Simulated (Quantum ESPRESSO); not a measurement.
# Convergence test for a (110) slab of Mo3Si (cut from a parent of space group no. 223; 16 atoms in the cell)

```yaml
crystal:
  lattice:
    - [4.83817, 0.00000, 0.00000]
    - [0.00000, 6.84220, 0.00000]
    - [0.00000, 0.00000, 16.05110]
  atoms:
    - { symbol: Si, position: [0.50000, 0.36799, 0.41922] }
    - { symbol: Si, position: [0.00000, 0.86799, 0.41922] }
    - { symbol: Si, position: [0.50000, 0.86799, 0.63464] }
    - { symbol: Si, position: [0.00000, 0.36799, 0.63464] }
    - { symbol: Mo, position: [0.50000, 0.99299, 0.36536] }
    - { symbol: Mo, position: [0.00000, 0.49299, 0.47308] }
    - { symbol: Mo, position: [0.00000, 0.24299, 0.36536] }
    - { symbol: Mo, position: [0.50000, 0.74299, 0.47308] }
    - { symbol: Mo, position: [0.25000, 0.61799, 0.31150] }
    - { symbol: Mo, position: [0.75000, 0.61799, 0.31150] }
    - { symbol: Mo, position: [0.50000, 0.49299, 0.58078] }
    - { symbol: Mo, position: [0.00000, 0.99299, 0.68849] }
    - { symbol: Mo, position: [0.00000, 0.74299, 0.58078] }
    - { symbol: Mo, position: [0.50000, 0.24299, 0.68849] }
    - { symbol: Mo, position: [0.25000, 0.11799, 0.52693] }
    - { symbol: Mo, position: [0.75000, 0.11799, 0.52693] }
```

Level of theory: PBE, GBRV 1.5 ultrasoft (PBE) pseudopotentials (plane waves; Quantum ESPRESSO).

The starting cell has typed, rounded lattice constants, without a prior relaxation at this level. The slab is cut from that crystal, and its faces are unrelaxed. Its lattice was rescaled in the plane by a random factor within 2.5 % of one. Spin polarisation is off. In the base run, forces exceed 1 eV/Å.

Held fixed: ecutwfc = 40 Ry; ecutrho = 320 Ry; occupations = smearing; smearing = cold; degauss = 0.0073499 Ry; mixing_mode = local-TF; potentials = {Si: si_pbe_v1.uspp.F.UPF, Mo: mo_pbe_v1.uspp.F.UPF}; tefield = true; dipfield = true; edir = 3; emaxpos = 0.97; eopreg = 0.05; eamp = 0; conv_thr = 1e-10 Ry; mixing_beta = 0.2.

ΔF is the free energy per atom less that of the last row (automatic 6 4 1 0 0 0).

```csv
K_POINTS,ΔF (meV/atom),largest force (eV/Å),k-points,plane waves
automatic 1 1 1 0 0 0,-304.5,3.244,1,15261
automatic 2 2 1 0 0 0,71.3,2.017,4,15344
automatic 3 2 1 0 0 0,-28.0,2.057,4,15350
automatic 3 3 1 0 0 0,-26.5,2.013,5,15376
automatic 4 3 1 0 0 0,9.0,2.085,7,15376
automatic 5 4 1 0 0 0,-8.4,1.961,11,15337
automatic 6 4 1 0 0 0,0.00,1.965,14,15350
```

Energy within 10 meV/atom of the last row: from K_POINTS = automatic 4 3 1 0 0 0 on; the one before it is off by 27 meV/atom.

Largest force within 0.02 eV/Å of the last row: from K_POINTS = automatic 5 4 1 0 0 0 on; the one before it is off by 0.12 eV/Å. Only the last setting checks this, so the series should go further.
